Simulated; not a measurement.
```yaml
crystal:
  lattice:
    - [-2.65320, 2.65320, 5.03420]
    - [2.65320, -2.65320, 5.03420]
    - [2.65320, 2.65320, -5.03420]
  atoms:
    - { symbol: Zn, position: [0.00000, 0.00000, 0.00000] }
    - { symbol: Zn, position: [0.75000, 0.25000, 0.50000] }
    - { symbol: Si, position: [0.50000, 0.50000, 0.00000] }
    - { symbol: Si, position: [0.25000, 0.75000, 0.50000] }
    - { symbol: P, position: [0.87500, 0.86235, 0.48735] }
    - { symbol: P, position: [0.13765, 0.62500, 0.01265] }
    - { symbol: P, position: [0.37500, 0.38765, 0.51265] }
    - { symbol: P, position: [0.61235, 0.12500, 0.98735] }
```

No spin polarisation.

Level of theory: LDA, PAW, 420 eV (spin-orbit coupling left out). k-mesh 9×9×9 (Γ-centred); smearing 0.05 eV (Fermi–Dirac).

**Question.** Predict the gap character, stress, electron mass and valence-band top at Γ.

**Answer.** The gap character is direct at Γ and the stress (xx, yy, zz, yz, xz, xy; compression positive) is (2.43, 2.43, 4.66, 0.00, 0.00, 0.00) GPa. The electron mass comes out as 1.6 mₑ along z, 0.24 mₑ across (at Γ) and the valence-band top at Γ (three highest levels, from the VBM) is 0.00, -0.26, -0.26 eV.

The cells carry an imposed strain or load. Effective masses come from finite differences of ±0.01 Å⁻¹. Whether these cells are dynamically stable was not tested. The cell was made from ZnSiP₂ in the chalcopyrite structure (space group I-42d, No. 122) by this change: uniaxial strain ε_zz = −3.00 %.
